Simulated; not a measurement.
Consider CsPbF3 in the cubic perovskite structure (space group Pm-3m, No. 221; a = 4.8142 Å).

It is then changed as follows: cell and atoms relaxed at a pressure of 0.3 GPa.

Levels (PAW): PBEsol (420 eV, no SOC); PBEsol+SOC (420 eV, with spin-orbit coupling).

The geometry is relaxed with PBEsol.

- PBEsol band gap = 2.59 eV
- PBEsol pressure = 0.30 GPa
- PBEsol hole mass = 0.32 mₑ (at R)

**Question.** What does PBEsol+SOC give at this geometry for the band gap, pressure and hole mass?

**Answer.** The band gap decreases by 1.08 eV (2.59 eV → 1.51 eV); the pressure drops by 0.12 GPa to 0.18 GPa; the hole mass goes from 0.32 mₑ (at R) to 0.29 mₑ (at R).

Single points use the geometry relaxed with PBEsol. The spin-orbit shifts are approximate. Spin-orbit coupling, missing from the scalar runs, can matter with Pb. Load acts through the strain it causes; cell and atoms are relaxed under it. Effective masses come from finite differences of ±0.01 Å⁻¹. Whether these cells are dynamically stable was not tested. Many cubic perovskites are stable only at high temperature; tilts and polar distortions were not tested.
